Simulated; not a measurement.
**MgSe: energy against strain**

MgSe (rock salt, Fm-3m, 20.230 Å³/atom at rest, cube axes along x, y and z) under a strain ε along a cube axis (axis z), the other axes held. PBEsol in a plane-wave DFT program (PAW, default set), 420 eV, 10×10×10 Γ-centred mesh, Fermi-Dirac smearing 0.05 eV; ions are relaxed within the symmetry of each cell.

Here s stands for strain and y for E less E0.

```
strain (%)  E less E0 (meV/atom)
----------  --------------------
-1.50                       1.91
-1.00                       0.84
-0.50                       0.21
0.00                        0.00
0.50                        0.20
1.00                        0.77
1.50                        1.69
3.00                           ?
```

Q: Using a parabola, estimate the missing y at s = 3.00 from the other rows, showing the fit.

A: Least squares gives y = 0.004 - 0.0579·s + 0.7986·s². Residuals (row less fit): 0.022, -0.020, -0.023, -0.004, 0.025, 0.025, -0.024; standard error 0.029 (degrees of freedom: 4). Twice the quadratic coefficient over the volume, 2 × 0.7986 meV × 10⁴ × 0.1602 / 20.230 Å³, is the elastic constant C11 = 126 ± 2.0 GPa. At the withheld row, y = 0.004 - 0.0579 × 3.0 + 0.7986 × 3.0² = 7.018 meV/atom. The calculation gives 6.40 meV/atom, 0.618 meV/atom below the prediction (9.7 % of the range of y in the table). The row lies outside the fitted rows, so this is an extrapolation. From the scatter of the fitted rows alone, a prediction at this place has a standard error of 0.110 meV/atom, so the miss is 5.6 times that.

One order more, fitted to all 13 runs of the series, follows each within 0.01, so the miss is the next term of a smooth law. Rows are the converged runs of the series near zero and its far end; series whose fitted rows scatter by over a few per cent of the range, as at a crossing or softening among them, aren't shown in this form. Most that stay on the fit to the last digits aren't either.
